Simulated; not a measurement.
The starting structures come from a database of crystals and need not be the phases stable at ambient conditions.

Input:

```
CELL_PARAMETERS angstrom
      4.00390     0.00000     0.00000
      0.00000     5.62318     0.00000
      0.00000     0.00000     4.00390
ATOMIC_POSITIONS crystal
  Zn 0.00000 0.00000 0.00000
  Sn 0.50000 0.50000 0.50000
  P  0.50000 0.77294 0.00000
  P  0.00000 0.22706 0.50000
```

Space group of this cell: P-4m2. The cell is taken as given.

Method: r2SCAN (plane waves, PAW).

The current runs along the normal of the first two printed vectors; no spin-orbit coupling. Scaled by the factor s: all lengths (ions clamped). Meshes 8×6×8 and 8×6 across the current in all rows.

| s | mean pressure (GPa) | slowest mid-gap decay constant κ (1/Å) |
|---|---|---|
| 0.98 | 5.4 | 0.086 |
| 1.00 | 0.1 | 0.070 |
| 1.02 | -3.8 | ? |

Question: Take the slope of the slowest mid-gap decay constant κ against ln s from the two given rows, extrapolate to s = 1.02, and say what the run there gives.

Answer: Slope = (0.086 − 0.070) / ln 0.98 = -0.792 1/Å. The line gives 0.070 + (-0.792) × ln 1.02 = 0.054 1/Å. The run gives 0.051 1/Å, 0.003 1/Å under the line, 21 % of the predicted step.
